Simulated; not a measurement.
Start from CdGa$_{2}$Se$_{4}$ (space group I-4, No. 82).

```xyz
7
Lattice="-2.8631 2.8631 5.3905 2.8631 -2.8631 5.3905 2.8631 2.8631 -5.3905" Properties=species:S:1:pos:R:3 pbc="T T T"
Se     1.5862     1.4632     1.5078
Se     1.4632     4.1401    -1.5078
Se     1.2769     1.3999     6.8983
Se     1.3999    -1.2769     3.8827
Ga     0.0000     2.8631     2.6952
Ga     0.0000     0.0000     5.3905
Cd     0.0000     0.0000     0.0000
```

Cartesian axes are those of the cell as printed.

Method: PBEsol, PAW, 420 eV (without spin-orbit coupling).

Base values:

The gap character comes out as direct at Γ and the band gap comes out as 1.37 eV. The width of the top valence band is 0.88 eV.

Modification: the cell is stretched by 0.75 % along z with no lateral relaxation; the atoms relax in the strained cell.

What happens to the stress, gap character, band gap and width of the top valence band?

The stress (xx, yy, zz, yz, xz, xy; compression positive) is (-0.23, -0.23, -0.40, 0.00, 0.00, 0.00) GPa; the gap character remains direct at Γ; the band gap drops by 0.02 eV, from 1.37 eV to 1.35 eV; the width of the top valence band drops by 0.02 eV, from 0.88 eV to 0.86 eV.

Semilocal Kohn–Sham gaps tend to fall short of experiment. No phonon test of stability was made.
